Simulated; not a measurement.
**Al2Cu: point defects**

The parent structure is a 24-atom supercell of Al2Cu (space group I4/mcm, No. 140; a = 6.0594 Å, c = 4.8739 Å) at its relaxed geometry.

One neutral defect a cell, atoms relaxed at fixed cell.

Computed with PBE, no spin-orbit coupling, earlier PAW set.

```csv
change,largest displacement of a host atom from its site in the perfect cell,pressure
perfect supercell,–,0.0 GPa
"Cu on a Al site (antisite), symmetric start",0.12 Å,-1.2 GPa
Al on a Cu site (antisite),[?],[?]
"B on a Al site, symmetric start",0.12 Å,-1.5 GPa
```

Q: Complete the table.

A: 
- Al on a Cu site (antisite), largest displacement of a host atom from its site in the perfect cell: 0.09 Å
- Al on a Cu site (antisite), pressure: 2.1 GPa

The cell is small, so the values are those of an ordered compound at a high defect concentration; dilute-limit values will differ. Defects with a symmetric start kept the site's symmetry and may sit on a saddle; the others started slightly shaken. The B atom relaxed far off the Al site it was put on, so its row describes an off-site B atom beside a largely emptied site, not B sitting in place of Al. The final runs are not spin-polarised.
